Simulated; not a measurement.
Start from SnTe in the rock salt structure (space group Fm-3m, No. 225).

```xyz
2
Lattice="0.0000 3.1856 3.1856 3.1856 0.0000 3.1856 3.1856 3.1856 0.0000" Properties=species:S:1:pos:R:3 pbc="T T T"
Te     0.0000     0.0000     0.0000
Sn     3.1856     3.1856     3.1856
```

Cartesian axes are those of the cell as printed.

Calculations: plane-wave PAW DFT at the r2SCAN level (unnamed code 500 eV), no SOC, earlier PAW set.

Strains are applied to the cell and any free atomic positions relax; under biaxial strain the out-of-plane vector relaxes too; under stress the whole cell relaxes.

One change was made to it. Results:

```json
[
 {"quantity": "energy relative to the base (free energy F)", "base": "0 meV/atom", "after": "+6.1 meV/atom"},
 {"quantity": "band gap", "base": "0.13 eV", "after": "zero"},
 {"quantity": "shortest interatomic distance", "base": "3.186 Å", "after": "3.119 Å"}
]
```

Question: Which of these changes matches the shifts?
A) tensor shear ε_yz = +1.80 %
B) uniaxial stress, 3 GPa compression along z
C) strain tensor (xx, yy, zz, yz, xz, xy) = (+0.20, −0.19, +0.67, −0.79, +1.15, +1.96) %
D) biaxial strain −0.90 %, plane normal [001], relaxed out of plane

Answer: B, uniaxial stress, 3 GPa compression along z. For comparison, the energy relative to the base in the other runs: biaxial strain −0.90 %, plane normal [001], relaxed out of plane gives +2.2 meV/atom; tensor shear ε_yz = +1.80 % gives +2.4 meV/atom; strain tensor (xx, yy, zz, yz, xz, xy) = (+0.20, −0.19, +0.67, −0.79, +1.15, +1.96) % gives +4.8 meV/atom.

With Te present, leaving out spin-orbit coupling can change the band edges. Beyond what the load breaks, stability against distortions was not tested. All final runs are without spin polarisation. Gaps under 0.05 eV, about the width of the smearing, are given as zero. A zero or small gap of SnTe can be the functional's error rather than a property of the material.
